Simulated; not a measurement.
A computed series for MnZnF6: magnetic orders

Consider MnZnF$_{6}$ (space group R-3, No. 148; a = 4.999 Å, c = 13.258 Å (hexagonal axes); ferromagnetic; a cell from a computed database, its experimental status unchecked).

Each order is relaxed in cell and atoms; arrows give the starting signs on the magnetic atoms.

Calculations: PBEsol+U (U_eff on d states: Mn 3.90 eV)/PAW, no spin-orbit coupling.

Notes on the quantities. energy relative to the base: σ→0; to 0.01 eV only: unlike meshes or grids.

```tsv
change	band gap	energy relative to the base	shortest interatomic distance
base	2.47 eV	0 meV/atom	3.443 bohr
↑↓ start, q = (0, 0, 1/2), 16 atoms	2.64 eV	0 meV/atom	3.443 bohr
non-magnetic	zero	+0.40 eV/atom	3.431 bohr
↑↓ start, q = (1/2, 1/2, 1/2), 16 atoms	…	0 meV/atom	3.443 bohr
```

Task: What belongs in the blanks?

Result: 
- ↑↓ start, q = (1/2, 1/2, 1/2), 16 atoms, band gap: 2.69 eV

The magnetic state is the one reached from the starting moments; the real material's order can differ, and small cells can't hold many antiferromagnetic ones. No phonon test of stability was made. Where the two band edges lie in opposite spin channels, the gap is a spin-flip gap. Spin-polarised in the final run: ↑↓ start, q = (0, 0, 1/2), 16 atoms, base and ↑↓ start, q = (1/2, 1/2, 1/2), 16 atoms; the other runs are not. MnZnF6 has a high density of states at the Fermi level and may be magnetic at this level. The U values are a database's picks, fitted on other projectors than the ortho-atomic ones used here.
